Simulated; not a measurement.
**MgO, response to strain**

The reference is MgO in the rock salt structure (space group Fm-3m, No. 225; a = 4.159 Å). Axes: x, y, z lie along the cube axes.

Strains are applied to the cell and any free atomic positions relax; under biaxial strain the out-of-plane vector relaxes too.

All numbers come from LDA, scalar-relativistic without spin-orbit coupling.

Candidates:
(a) biaxial strain +2.50 %, plane normal [001], relaxed out of plane
(b) biaxial strain −1.50 %, plane normal [001], relaxed out of plane
(c) biaxial strain +1.50 %, plane normal [001], relaxed out of plane
(d) biaxial strain −1.00 %, plane normal [001], relaxed out of plane

### Question
Order them by out-of-plane strain, highest first.

### Answer
(b) biaxial strain −1.50 %, plane normal [001], relaxed out of plane (+0.91 %), (d) biaxial strain −1.00 %, plane normal [001], relaxed out of plane (+0.60 %), (c) biaxial strain +1.50 %, plane normal [001], relaxed out of plane (-0.85 %), (a) biaxial strain +2.50 %, plane normal [001], relaxed out of plane (-1.38 %)

Whether these cells are dynamically stable was not tested.
